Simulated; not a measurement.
Starting structure for NH3 on the 1x1 (111) surface of fcc Ir, one in a 2x2 cell, started at the site 'bridge Ir-Ir (span 2.7 Å)'.

```yaml
crystal:
  lattice:
    - [5.47440, 0.00000, 0.00000]
    - [-2.73720, 4.74097, 0.00000]
    - [0.00000, 0.00000, 26.00000]
  atoms:
    - { symbol: Ir, position: [0.16667, 0.33333, 0.37320] }
    - { symbol: Ir, position: [0.16667, 0.83333, 0.37320] }
    - { symbol: Ir, position: [0.66667, 0.33333, 0.37320] }
    - { symbol: Ir, position: [0.66667, 0.83333, 0.37320] }
    - { symbol: Ir, position: [0.33333, 0.16667, 0.45755] }
    - { symbol: Ir, position: [0.33333, 0.66667, 0.45755] }
    - { symbol: Ir, position: [0.83333, 0.16667, 0.45755] }
    - { symbol: Ir, position: [0.83333, 0.66667, 0.45755] }
    - { symbol: Ir, position: [0.00000, 0.00000, 0.54245] }
    - { symbol: Ir, position: [0.00000, 0.50000, 0.54245] }
    - { symbol: Ir, position: [0.50000, 0.00000, 0.54245] }
    - { symbol: Ir, position: [0.50000, 0.50000, 0.54245] }
    - { symbol: Ir, position: [0.16667, 0.33333, 0.62680] }
    - { symbol: Ir, position: [0.16667, 0.83333, 0.62680] }
    - { symbol: Ir, position: [0.66667, 0.33333, 0.62680] }
    - { symbol: Ir, position: [0.66667, 0.83333, 0.62680] }
    - { symbol: N, position: [0.16667, 0.08333, 0.71373] }
    - { symbol: H, position: [0.33837, 0.08333, 0.72834] }
    - { symbol: H, position: [0.16667, 0.25504, 0.72834] }
    - { symbol: H, position: [0.99496, 0.91163, 0.72834] }
```

Calculation: PBE (plane waves to 420 eV, PAW).

Set-up: 20 atoms, 6.6 Å thick at the start under the adsorbate (thin: gaps and levels are the slab's own); mesh 6x6x1; 0.1 eV smearing; dipole correction on; 8 atoms held, the rest relaxed; no symmetry held; no spin, no spin-orbit, no U, no dispersion correction. Held atoms (counted from 1): 1, 2, 3, 4, 5, 6, 7, 8.

**Question.** Which atoms move most when this structure relaxes, how far, and what energy is gained?

**Answer.** the energy falls by 0.97 eV. At the end it is bonded to Ir. In PBE it is, or lies within 0.03 eV of, the lowest of the starts that converged. Moves over a fifth of the largest (Å, atoms counted from 1):

```csv
atom,Δx,Δy,Δz
H20,0.68,-1.22,-0.09
H18,0.72,-1.17,-0.09
N17,0.69,-1.19,-0.03
H19,0.66,-1.17,-0.08
```

Path of the relaxation:

```csv
step,E − E_final (eV),largest force component (eV/Å)
1,0.974,0.721
3,0.776,0.284
6,0.704,1.078
8,0.604,0.531
11,0.330,0.281
13,0.098,0.330
16,0.002,0.140
18,0.000,0.003
```
